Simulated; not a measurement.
Consider this model of silicon, Cu on a Si site. The frame is taken from a snapshot of dynamics held at 800 K (mean kinetic temperature of the stretch 771 K), run with the CHGNet potential and a short-range wall. The name is that of the starting crystal, which the dynamics can distort; the cell is held at a set size, which can lie a per cent or two off the relaxed lattice, and any defect was built in by hand and is neutral. The stretch lasted under a few ps.

```xyz
64
Lattice="10.9247 0.0000 0.0000 0.0000 10.9247 0.0000 0.0000 0.0000 10.9247" Properties=species:S:1:pos:R:3 pbc="T T T"
Si     0.0221    10.7635     2.6988
Si     1.4886     4.0285     1.3599
Si     0.1456     2.9672    10.9140
Si     1.2244     1.3594     4.1072
Si     2.7724     0.0688    10.8676
Si     4.3412     4.4219     4.2480
Si     2.9534     2.6760     2.8467
Si     4.3138     1.5625     1.2818
Si     0.1297     0.3494     8.1988
Si     1.2541     4.2438     6.8520
Si     0.1242     2.5842     5.5789
Si     1.4046     1.6233     9.3817
Si     2.7750     0.1176     5.5090
Si     3.9193     4.2043     9.3742
Si     2.8344     2.7688     8.0089
Si     4.4533     1.3530     6.7057
Si    10.7848     5.1768     2.4470
Si     1.5158     9.5952     1.3849
Si    10.9034     8.3256     0.1333
Si     1.0957     6.6330     4.1750
Si     2.5406     5.4108    10.8725
Si     3.7673     9.5499     4.1776
Si     2.6741     7.9187     3.0370
Si     3.7176     6.9855     1.1230
Si    10.8249     5.6939     8.3778
Si     1.3353     9.6044     7.0063
Si     0.1181     8.1704     5.6418
Si     1.2197     6.7869     9.7375
Si     2.5397     5.6264     5.3622
Si     4.2882     9.5049     9.8165
Si     2.8399     8.1037     8.5448
Si     4.0399     6.7642     6.6821
Si     5.3985    10.7728     2.6699
Si     7.0088     4.0876     1.4699
Si     5.4136     3.0825     0.0122
Si     6.9777     1.0387     3.8637
Si     8.1154    10.8321     0.0130
Si     9.6178     3.8755     3.9123
Si     8.2735     2.5672     2.6562
Si     9.8369     1.1469     1.3530
Si     5.3888    10.9227     8.2962
Si     6.9677     4.1376     6.7084
Si     5.8060     2.7972     5.1416
Si     6.7314     1.4608     9.5782
Si     8.2189     0.0347     5.7322
Si     9.3392     3.9375     9.7394
Si     8.0193     2.5802     8.1967
Si     9.4961     1.5268     6.7559
Si     5.3900     5.7772     2.4244
Si     6.8471     9.4191     1.2345
Si     5.4921     8.0253     0.1883
Si     6.7799     6.9115     3.9867
Si     8.1373     5.5760    10.7854
Si     9.5644     9.5603     4.2804
Si     8.4205     8.1617     2.9707
Si     9.3599     6.8193     1.2439
Si     5.4428     5.2594     8.0974
Si     6.8705     9.4586     7.0895
Si     5.5020     8.3791     5.5347
Cu     6.5997     6.5793     9.3746
Si     8.2149     5.5344     5.3663
Si     9.5740     9.7046     9.4872
Si     8.2393     8.0581     8.3167
Si     9.4960     6.8835     6.8451
```

Method: PBE, scalar-relativistic without spin-orbit coupling (plane waves to 420 eV, PAW). Sampling: a 2×2×2 Γ-centred mesh; Fermi-Dirac width 0.02 eV; collinear spin, started from a total moment of 1 μB (the moments died out).

Question: What static pressure (without the ions' kinetic part) does the frame have on this sampling and cutoff?

Answer: 0.61 GPa

Question: Which atoms bear the largest forces, and how large is the r.m.s. force component?

Answer: Si9 (3.66 eV/Å along [-0.67, -0.66, -0.33]), Si29 (3.51 eV/Å along [0.56, -0.68, 0.47]), Si25 (3.48 eV/Å along [-0.41, -0.81, -0.42]), Si40 (3.47 eV/Å along [-0.58, 0.63, -0.51]), Si20 (3.14 eV/Å along [-0.56, 0.31, -0.77]), Si3 (3.00 eV/Å along [-0.39, -0.90, -0.20]), Si11 (2.95 eV/Å along [-0.29, 0.92, -0.26]), Si50 (2.94 eV/Å along [0.24, 0.03, 0.97]). The r.m.s. component is 1.18 eV/Å.
